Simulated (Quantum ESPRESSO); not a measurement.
Input and output of a self-consistent single point for In2O3 (Ia-3, 40 atoms in the cell) (Quantum ESPRESSO).

Level of theory: PBEsol, GBRV 1.5 ultrasoft (PBESOL) pseudopotentials (plane waves; Quantum ESPRESSO 7.5).

The input file:

```fortran
&control
   calculation = 'scf'
   prefix = 'In2O3'
   outdir = './out'
   pseudo_dir = './'
   tprnfor = .true.
   tstress = .true.
/
&system
   ibrav = 3
   A = 10.02407000
   nat = 40
   ntyp = 2
   ecutwfc = 40
   ecutrho = 200
   occupations = 'fixed'
   nbnd = 178
/
&electrons
   conv_thr = 1e-10
/
ATOMIC_SPECIES
In   114.8180  in_pbesol_v1.4.uspp.F.UPF
O     15.9990  o_pbesol_v1.2.uspp.F.UPF
ATOMIC_POSITIONS angstrom
In   -5.01203500    0.34101886    2.50601750
In    0.00000000    4.67101614    2.50601750
In   -5.01203500    4.67101614   -2.50601750
In    0.00000000    0.34101886    7.51805250
In   -0.34101886    2.50601750    5.01203500
In   -4.67101614    2.50601750    0.00000000
In   -4.67101614   -2.50601750    5.01203500
In   -0.34101886    7.51805250    0.00000000
In   -2.50601750    5.01203500    0.34101886
In   -2.50601750    0.00000000    4.67101614
In    2.50601750    5.01203500    4.67101614
In   -7.51805250    0.00000000    0.34101886
In   -2.50601750    2.50601750   -2.50601750
In   -2.50601750   -2.50601750    2.50601750
In   -2.50601750    2.50601750    2.50601750
In    2.50601750    2.50601750    2.50601750
O    -3.90948754    3.83059811    1.55122483
O    -1.10254746    1.18143689    3.46081017
O    -6.11458246    3.83059811    3.46081017
O     1.10254746    1.18143689    1.55122483
O     1.10254746    6.19347189    3.46081017
O    -6.11458246   -1.18143689    1.55122483
O    -1.10254746    6.19347189    1.55122483
O    -3.90948754   -1.18143689    3.46081017
O    -3.83059811    1.55122483    3.90948754
O    -1.18143689    3.46081017    1.10254746
O    -3.83059811    3.46081017    6.11458246
O    -1.18143689    1.55122483   -1.10254746
O    -6.19347189    3.46081017   -1.10254746
O     1.18143689    1.55122483    6.11458246
O    -6.19347189    1.55122483    1.10254746
O     1.18143689    3.46081017    3.90948754
O    -1.55122483    3.90948754    3.83059811
O    -3.46081017    1.10254746    1.18143689
O    -3.46081017    6.11458246    3.83059811
O    -1.55122483   -1.10254746    1.18143689
O    -3.46081017   -1.10254746    6.19347189
O    -1.55122483    6.11458246   -1.18143689
O    -1.55122483    1.10254746    6.19347189
O    -3.46081017    3.90948754   -1.18143689
K_POINTS automatic
2 2 2  0 0 0
```

The program printed (abridged):

```
     Self-consistent Calculation

     iteration #  1     ecut=    40.00 Ry     beta= 0.70

     total energy              =   -2896.94893397 Ry
     estimated scf accuracy    <      19.57388900 Ry

     iteration #  2     ecut=    40.00 Ry     beta= 0.70

     total energy              =   -2903.06346501 Ry
     estimated scf accuracy    <      11.82830069 Ry

     iteration #  3     ecut=    40.00 Ry     beta= 0.70

     total energy              =   -2905.71069370 Ry
     estimated scf accuracy    <       0.31161479 Ry

   [... 8 blocks of this kind left out ...]

     iteration # 12     ecut=    40.00 Ry     beta= 0.70

     total energy              =   -2905.77030727 Ry
     estimated scf accuracy    <          1.2E-10 Ry

     iteration # 13     ecut=    40.00 Ry     beta= 0.70
     End of self-consistent calculation

   [... 20 lines left out ...]

   [... 20 lines left out ...]

   [... 20 lines left out ...]

     highest occupied, lowest unoccupied level (ev):     9.1334   10.3925

!    total energy              =   -2905.77030727 Ry
     estimated scf accuracy    <          3.3E-12 Ry

     convergence has been achieved in  13 iterations

     Forces acting on atoms (cartesian axes, Ry/au):

     atom    1 type  1   force =    -0.00000000   -0.00025225    0.00000000
     atom    2 type  1   force =    -0.00000000    0.00025225    0.00000000
     atom    3 type  1   force =     0.00000000    0.00025225    0.00000000
     atom    4 type  1   force =    -0.00000000   -0.00025225    0.00000000
     atom    5 type  1   force =     0.00025225    0.00000000   -0.00000000
   [... 31 lines left out ...]
   [... lines left out ...]

     Total force =     0.017023     Total SCF correction =     0.000001

          total   stress  (Ry/bohr**3)                   (kbar)     P=       54.33
   0.00036931  -0.00000000   0.00000000           54.33       -0.00        0.00
  -0.00000000   0.00036931   0.00000000           -0.00       54.33        0.00
   0.00000000   0.00000000   0.00036931            0.00        0.00       54.33

   JOB DONE.
```

The run converged in 13 iterations. For comparison: a first run was changed to give this one (lattice scaled by 0.985), and from it to this one the free energy rises by 8.4 meV/atom, the pressure goes from -2.53 to 5.43 GPa, the largest force goes from 0.047 to 0.089 eV/Å and the gap on the mesh goes from 1.018 to 1.259 eV.

The starting cell comes from a database of computed structures (which also holds hypothetical and non-ambient phases and stackings), without a prior relaxation at this level. For this run, on top of that: lattice scaled by 0.985.

Cost on one core of a shared machine: roughly 10 min.
